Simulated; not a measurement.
## GaN under a change: electrons 2.0×10^21 cm⁻³

The reference is GaN (space group Pnma, No. 62; a = 6.065 Å, b = 3.295 Å, c = 5.409 Å).

Modification: electron doping at 2.0×10^21 cm⁻³ (0.216 per cell), with a uniform compensating background at fixed cell and a 300 K Fermi–Dirac width.

Calculations: PBE, no spin-orbit coupling. k-mesh 8×14×9 (Γ-centred); smearing 0.0259 eV (Fermi–Dirac).

The gap between the host's bands decreases by 0.07 eV, from 1.61 eV to 1.54 eV and the gap character is still direct at Γ. The largest internal atomic displacement comes out as 0.003 Å and the Fermi level relative to the doped band's edge (positive inside the band; to 0.05 eV) comes out as +1.60 eV.

Carriers are added with a uniform compensating background; total energy and stress of such cells depend on the potential's zero and are not compared. Relaxations can't break the symmetry they start with, and stability was not tested. This is not the ambient-pressure structure of GaN.
